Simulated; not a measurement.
Consider the surface energy of the ZnMo2C(0001) slab, the mean of its two faces. Reaction: 4 ZnMo2C (P6₃/mmc) → cell A.

Cell A: a slab of ZnMo2C (P6₃/mmc) cut along (0001), 16 atoms, hexagonal cell of 3.03 Å (8.0 Å²), symmetry P3m1 within 0.02 Å, 24.6 Å thick under 16 Å of vacuum, in-plane vectors held at the crystal's; planes from bottom to top: (Zn | Mo | C | Mo) × 4, its two faces unlike (dipole correction applied); all atoms within 0.5 Å of the crystal's sites, in a cell too small to show a reconstruction; the host is a structure built by hand that this text hasn't matched to a measured one; spin state with PBE: run without spin, k-point mesh 17×17×1.
```xyz
16
Lattice="3.0336 0.0000 0.0000 -1.5168 2.6272 0.0000 0.0000 0.0000 40.7342" Properties=species:S:1:pos:R:3 pbc="T T T"
Zn     1.5168     0.8757     8.0651
Zn     0.0000     1.7515    14.7197
Mo     1.5168     0.8757    16.9118
Mo     0.0000     1.7515    32.6709
Mo     0.0000     1.7515    10.1882
Mo     1.5168     0.8757    12.5288
C      0.0000     0.0000    31.5427
C      0.0000     0.0000    11.3571
Zn     1.5168     0.8757    21.4440
Zn     0.0000     1.7515    28.1684
Mo     1.5168     0.8757    30.3604
Mo     0.0000     1.7515    19.2530
Mo     0.0000     1.7515    23.6349
Mo     1.5168     0.8757    25.9758
C      0.0000     0.0000    18.0823
C      0.0000     0.0000    24.8057
```

Reference: ZnMo2C (P6₃/mmc), 8 atoms in the cell, the relaxed perfect crystal repeated, atoms not moved again; this is a structure built by hand that this text hasn't matched to a measured one; spin state with PBE: run without spin, k-point mesh 17×17×4 on the run's own vectors.

Computed with an electronic-structure code (plane waves, PAW), the program's default PAW set, cutoff 420 eV. The structures are at rest with PBE, within the held lattices. Neutral cells; Fermi-Dirac smearing of at most 0.10 eV in the solids, energies taken to zero width. A dispersion term (D3(BJ), or D4 for r2SCAN) was computed beside these levels and is taken off wherever the name lacks it. Nuclei at rest; no vibrational terms. The structures are the rest points that the relaxations reached, not proven lowest. No correction for cell size.

**Question.** Give the value at the level PBE.

**Answer.** 1.76 J/m², for 4 ZnMo2C (P6₃/mmc) → cell A.

The program is a quantum-chemistry and plane-wave code.
